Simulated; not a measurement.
Start of a relaxation of Al0.5Ga0.5N (zinc blende type, (001) cell of 16 atoms) strained to GaN (held in plane at the lattice of GaN; the alloy is one fixed pattern in a 16-atom cell, repeated, and so ordered):

```
CELL_PARAMETERS angstrom
      6.43267     0.00000     0.00000
      0.00000     6.43267     0.00000
      0.00000     0.00000     4.42107
ATOMIC_POSITIONS crystal
  Ga 0.00000 0.00000 0.00000
  Al 0.00000 0.50000 0.00000
  Ga 0.50000 0.00000 0.00000
  Ga 0.50000 0.50000 0.00000
  N  0.25000 0.00000 0.25000
  N  0.25000 0.50000 0.25000
  N  0.75000 0.00000 0.25000
  N  0.75000 0.50000 0.25000
  Ga 0.25000 0.25000 0.50000
  Al 0.25000 0.75000 0.50000
  Al 0.75000 0.25000 0.50000
  Al 0.75000 0.75000 0.50000
  N  0.00000 0.25000 0.75000
  N  0.00000 0.75000 0.75000
  N  0.50000 0.25000 0.75000
  N  0.50000 0.75000 0.75000
```

Computed with PBE (plane waves to 420 eV, PAW). Scalar-relativistic, without spin–orbit coupling. Its k-point mesh 5×5×7, Fermi–Dirac width 0.01 eV.

Held fixed: cell quantities a, b, angles; free forces relaxed under 0.015 eV/Å.

What does it relax into, and how much energy is released?

The energy falls by 0.244 eV, and the end has space group C2, which the start had and the run cannot lower.

```
CELL_PARAMETERS angstrom
      6.43267     0.00000     0.00000
      0.00000     6.43267     0.00000
      0.00000     0.00000     4.39462
ATOMIC_POSITIONS crystal
  Ga 0.99839 0.99843 0.99963
  Al 0.99862 0.50138 0.00000
  Ga 0.50145 0.99855 0.00000
  Ga 0.50157 0.50161 0.00037
  N  0.24942 0.99404 0.25608
  N  0.24395 0.50643 0.24698
  N  0.75051 0.99947 0.26525
  N  0.75653 0.50047 0.25628
  Ga 0.24833 0.25167 0.50000
  Al 0.24859 0.74850 0.50055
  Al 0.75150 0.25141 0.49945
  Al 0.75156 0.74844 0.50000
  N  0.99357 0.25605 0.75302
  N  0.99953 0.74347 0.74372
  N  0.50596 0.25058 0.74392
  N  0.50053 0.74949 0.73475
```
